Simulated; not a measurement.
Starting structure for a constructed model of the (111) surface of silicon, (√3x√3)R30° Sn adatom at T4 (bottom of the slab: 3 F on 3 bottom sites).

```xyz
28
Lattice="5.8018 3.3497 0.0000 -5.8018 3.3497 0.0000 0.0000 0.0000 30.0000" Properties=species:S:1:pos:R:3 pbc="T T T"
Si     0.0000     0.0000     9.8028
Si    -1.9339     3.3497     9.8028
Si     1.9339     3.3497     9.8028
Si    -3.8679     2.2331    10.5924
Si     0.0000     2.2331    10.5924
Si     3.8679     2.2331    10.5924
Si    -3.8679     2.2331    12.9609
Si     0.0000     2.2331    12.9609
Si     3.8679     2.2331    12.9609
Si    -1.9339     1.1166    13.7505
Si     1.9339     1.1166    13.7505
Si     0.0000     4.4662    13.7505
Si    -1.9339     1.1166    16.1191
Si     1.9339     1.1166    16.1191
Si     0.0000     4.4662    16.1191
Si     0.0000     0.0000    16.9086
Si    -1.9339     3.3497    16.9086
Si     1.9339     3.3497    16.9086
Si     0.0000     0.0000    19.2772
Si    -1.9339     3.3497    19.2772
Si     1.9339     3.3497    19.2772
Si    -3.8679     2.2331    20.0667
Si     0.0000     2.2331    20.0667
Si     3.8679     2.2331    20.0667
F      0.0000     0.0000     8.1228
F     -1.9339     3.3497     8.1228
F      1.9339     3.3497     8.1228
Sn     0.0000     0.0000    21.8772
```

The numbers are results of PBE (plane waves to 420 eV, PAW), not measurements.

Model: 28-atom slab, 13.8 Å thick at the start with caps and adatoms (thin: gaps and levels are the slab's own), 5x5x1 mesh, Fermi-Dirac 0.025 eV, dipole correction, 6 atoms held, the rest relaxed; start symmetry kept, larger cells not searched; spin-polarised, no spin-orbit, no U. Held atoms (counted from 1): 1, 2, 3, 4, 5, 6.

### Question
Which atoms move most when this structure relaxes, how far, and what energy is gained?

### Answer
the energy falls by 0.68 eV. The run ends with a moment of 0.0 μB a cell, a value that depends on the mesh. In PBE it is, or lies within 0.01 eV a 1x1 cell of, the lowest of the 2 structures of its composition computed so far; subsurface sites and larger cells were not tried. Moves over a fifth of the largest (Å, atoms counted from 1):

```json
[
 {"atom": "Si19", "Δx": "0.00", "Δy": "0.00", "Δz": "-0.33"},
 {"atom": "Si16", "Δx": "0.00", "Δy": "0.00", "Δz": "-0.27"},
 {"atom": "Si20", "Δx": "0.00", "Δy": "0.00", "Δz": "0.14"},
 {"atom": "Si21", "Δx": "0.00", "Δy": "0.00", "Δz": "0.14"},
 {"atom": "Si22", "Δx": "-0.12", "Δy": "0.07", "Δz": "-0.02"},
 {"atom": "Si23", "Δx": "0.00", "Δy": "-0.14", "Δz": "-0.02"},
 {"atom": "Si24", "Δx": "0.12", "Δy": "0.07", "Δz": "-0.02"},
 {"atom": "Si17", "Δx": "0.00", "Δy": "0.00", "Δz": "0.09"},
 {"atom": "Si18", "Δx": "0.00", "Δy": "0.00", "Δz": "0.09"}
]
```

Path of the relaxation:

```tsv
step	E − E_final (eV)	largest force component (eV/Å)
1	0.678	2.433
2	0.154	1.044
3	0.005	0.184
4	0.000	0.043
5	0.000	0.005
```
